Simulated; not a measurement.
SiS2 (I-42d, No. 122, 6 atoms in the cell; start mp-7583; a measured phase of this formula has another space group) was calculated with PBEsol (PAW).

Run with plane-wave cutoff 500 eV, 10×10×10 k mesh, gaussian smearing 0.02 eV, scalar-relativistic PAW data made under PBE.

Cell (relaxed at this level):

Space group I-42d (No. 122); a = b = 5.502 Å, c = 8.604 Å, α = β = γ = 90.00°

```json
[
 {"atom": "Si", "site": "4a", "symmetry": "-4..", "x": "0.0000", "y": "0.0000", "z": "0.0000"},
 {"atom": "S", "site": "8d", "symmetry": ".2.", "x": "0.2500", "y": "0.2748", "z": "0.3750"}
]
```
(The calculation used a cell of 6 atoms; values per cell refer to that cell.)

Problem. Estimate the band gap that the calculation returns.

Solution. 
band gap: 2.92 eV (on the SCF k mesh)

Note: the relaxation could not lower the start's symmetry, so the cell can be a saddle point above a distorted one.

Static lattice: no zero-point or thermal effects.

Cost on a shared machine: roughly 6 core-minutes.

A start named mp-… is a Materials Project structure, which need not be a measured phase.
